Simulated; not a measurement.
Cell and atoms of amorphous Si₃₀N₄₄Ti₃:

```
CELL_PARAMETERS angstrom
      9.56876     0.04842     0.14431
      0.04842     9.41621     0.25718
      0.14431     0.25718     9.61526
ATOMIC_POSITIONS crystal
  Si 0.05278 0.51016 0.34303
  Si 0.45864 0.72360 0.40153
  Si 0.65598 0.13259 0.17471
  Si 0.27337 0.95480 0.21619
  Si 0.05644 0.56729 0.92835
  Si 0.63436 0.96349 0.93478
  Si 0.99835 0.29469 0.56738
  Si 0.46312 0.56131 0.65948
  Si 0.72745 0.19391 0.75375
  Si 0.81681 0.43748 0.09916
  Si 0.73693 0.88260 0.39039
  Si 0.74598 0.69815 0.60823
  Si 0.35992 0.40936 0.42394
  Si 0.03014 0.59835 0.64242
  Si 0.58151 0.19210 0.46019
  Si 0.88959 0.90741 0.93134
  Si 0.22883 0.38511 0.12713
  Si 0.99791 0.78926 0.41672
  Si 0.42720 0.74945 0.89054
  Si 0.23414 0.34771 0.72140
  Si 0.15497 0.14353 0.98438
  Si 0.82399 0.43806 0.80229
  Si 0.62202 0.71859 0.12101
  Si 0.40707 0.19285 0.99700
  Si 0.14158 0.85001 0.94743
  Si 0.26119 0.82051 0.63936
  Si 0.27538 0.12178 0.49752
  Si 0.54656 0.45877 0.96274
  Si 0.53190 0.96264 0.65075
  Si 0.82244 0.30879 0.33031
  N  0.56799 0.10328 0.02897
  N  0.47550 0.57919 0.83657
  N  0.19018 0.05538 0.35327
  N  0.40909 0.22970 0.42232
  N  0.01863 0.47297 0.51657
  N  0.85767 0.60734 0.72045
  N  0.52719 0.89241 0.82051
  N  0.77750 0.03441 0.84243
  N  0.88873 0.47301 0.26204
  N  0.62737 0.75632 0.30192
  N  0.18173 0.83940 0.11795
  N  0.94697 0.21730 0.41872
  N  0.41858 0.35712 0.06633
  N  0.09072 0.77240 0.58258
  N  0.91653 0.45261 0.95364
  N  0.10141 0.25108 0.11502
  N  0.27716 0.23267 0.86453
  N  0.60380 0.13667 0.63460
  N  0.16180 0.22691 0.60341
  N  0.83637 0.70605 0.45181
  N  0.78306 0.25534 0.16289
  N  0.73632 0.85017 0.03777
  N  0.87102 0.29447 0.69883
  N  0.04502 0.01110 0.93801
  N  0.17853 0.54714 0.05347
  N  0.64318 0.05922 0.34008
  N  0.36017 0.42560 0.60954
  N  0.26424 0.79884 0.82464
  N  0.30201 0.06724 0.07186
  N  0.66482 0.35213 0.85520
  N  0.46329 0.54727 0.35490
  N  0.39845 0.71615 0.57979
  N  0.66702 0.86635 0.56762
  N  0.66333 0.53803 0.08033
  N  0.62716 0.56832 0.58012
  N  0.99568 0.74994 0.92124
  N  0.67371 0.34224 0.41789
  N  0.91163 0.93547 0.33605
  N  0.09719 0.68033 0.32052
  N  0.12455 0.50016 0.76794
  N  0.21787 0.42641 0.30511
  N  0.35341 0.83115 0.31346
  N  0.45692 0.73583 0.06253
  N  0.35198 0.98329 0.59456
  Ti 0.26398 0.67545 0.19719
  Ti 0.02283 0.10761 0.27839
  Ti 0.68270 0.54977 0.39285
```

Methods: PBE, scalar-relativistic without spin-orbit coupling; r2SCAN, scalar-relativistic without spin-orbit coupling; HSE06, scalar-relativistic without spin-orbit coupling. Neutral PBE cell, which sets geometry, pressure and energy: sampling: a 2×2×2 Γ-centred mesh; Fermi-Dirac width 0.02 eV; no spin polarisation. Exact exchange is cut at the faces of this 9 Å cell, which leaves hybrid gaps a finite-size error.

The cell was made by melting and quenching with the CHGNet potential and then relaxed with DFT. N atoms were pushed apart under 1.9 Å during the dynamics, to hinder bonds among them. The hot cell started wider than the set density and was brought back towards it in steps. It is the lowest in DFT energy of 2 quenches. It is a model cell: composition and starting density were chosen by hand, and all elements were melted together. No dispersion term was used. Its density started from a set value of 3.05 and ended at 3.07 g/cm³. The quench (nominally 300 K/ps over its main leg) was far faster than any real one, so the model tends to hold more defects than a real film. Values belong to this one cell and scatter from quench to quench. Volume and shape were free in the relaxation.

Give the pressure and the spacing of the highest filled and lowest empty levels.


The pressure on a 2×2×2 Γ-centred mesh is 0.6 kbar and the largest force and stress component on that mesh (the relaxation ran on the zone centre alone) comes out as 0.14 eV/Å and 0.1 GPa. The gap between localised states on a 2×2×2 Γ-centred mesh (PBE) is 1.60 eV, the gap between localised states at the zone centre (PBE) is 1.65 eV and the gap between localised states at the zone centre (r2SCAN) comes out as 1.95 eV. The gap between localised states at the zone centre (HSE06) is 3.03 eV and the distance between the nearest levels spread over more than a fifth of the atoms or a third of the atoms of their main element (six at least) (PBE, zone centre) comes out as 2.32 eV.

At PBE and the zone centre, how localised are the states just below and above the Fermi level (participation number: the atoms over which a state spreads)?

The highest filled state is spread over 10.7 atoms' worth, largest on N69, with weights by element (charge in smoothed Voronoi cells) N 0.88, Si 0.09, Ti 0.03. The lowest empty state is spread over 3.7 atoms' worth, largest on Ti76, with weights by element (charge in smoothed Voronoi cells) Ti 0.74, N 0.18, Si 0.08.

At PBE the levels at both edges of the gap are localised (band-tail or defect states), and the nearest spread-out levels lie 2.3 eV apart at the zone centre.

Bonds are counted up to Si-Si 2.60 Å, Si-N 2.10 Å, Si-Ti 2.78 Å, N-N 1.70 Å, N-Ti 2.54 Å, Ti-Ti 3.12 Å. Two cations that share two anions don't count as bonded, nor two that share one unless they lie closer than Si-Si 2.38 Å, Si-Ti 2.71 Å, Ti-Ti 3.04 Å.

Added carriers, by the program with PBE, scalar-relativistic without spin-orbit coupling on the zone centre alone. Charged cells keep the cell fixed and stand in a uniform background, with no image correction, at a width of 0.01 eV; where the count is odd the moment is locked at 1 μB, unless the neutral cell bore moments. Each starts from the undistorted neutral geometry alone. PBE's self-interaction favours spread-out carriers, so it can miss traps that a hybrid finds.

What happens at PBE when the cell takes an extra electron and the atoms relax?

Relaxation lowers the charged cell by 0.37 eV. The largest moves are Si3 0.38 Å, N52 0.13 Å, N51 0.06 Å, Ti76 0.06 Å. The level that holds the added charge spreads over 6.5 atoms' worth, most on Si3 (weight 0.35): a partly localised carrier. No bond crosses its cut-off with a change of over 0.15 Å (metal-metal contacts aside). Made neutral again at that geometry, the cell lies +0.69 eV from the neutral start (a closed shell was imposed there, with levels 0.57 eV apart, so this is an upper bound).

What happens at PBE when the cell takes a hole and the atoms relax?

Relaxation lowers the charged cell by 0.32 eV. The largest moves are Ti75 0.28 Å, N69 0.12 Å, N41 0.10 Å, N54 0.10 Å. The level that was emptied spreads over 5.3 atoms' worth, most on N41 (weight 0.35): a localised (trapped) carrier, which neighbours of that atom can share. Bonds formed: N61-Ti75, N71-Ti75. Made neutral again at that geometry, the cell lies +0.54 eV from the neutral start (a closed shell was imposed there, with levels 0.56 eV apart, so this is an upper bound).

A PBE run started with 1 μB on atoms that lack a bond or may hold spare charge lost its moments; other starts weren't tried.
